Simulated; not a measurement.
**Hypothetical P6_3/mmc GeS2, element substitutions**

Base system: GeS₂ in the 2H-MoS2 type structure (space group P6_3/mmc, No. 194; a = 3.382 Å, c = 10.391 Å; a hypothetical phase, not in the database extracts checked; layered, stacked along the Cartesian z axis).

Each row replaces one element on all its sites; cell and atoms are relaxed.

Calculations: PBEsol-D3(BJ), PAW, 420 eV (without spin-orbit coupling), earlier PAW set.

Candidates:
(a) Ge → Mo
(b) S → Se
(c) S → P

For the base:

The lattice parameter a comes out as 3.382 Å.

Task: Order them by lattice parameter a, highest first.

Result: (b) S → Se (3.588 Å), (c) S → P (3.226 Å), (a) Ge → Mo (3.109 Å)

Stability against distortions was not tested. As relaxed here, GeSe2 and GeP2 are hypothetical phases, not in the database extracts checked. The final runs are not spin-polarised. MoS2 stays in the 2H-MoS2 type, its own known structure. In GeP2, P–P bonds form between the layers, so it is no longer a layered crystal.
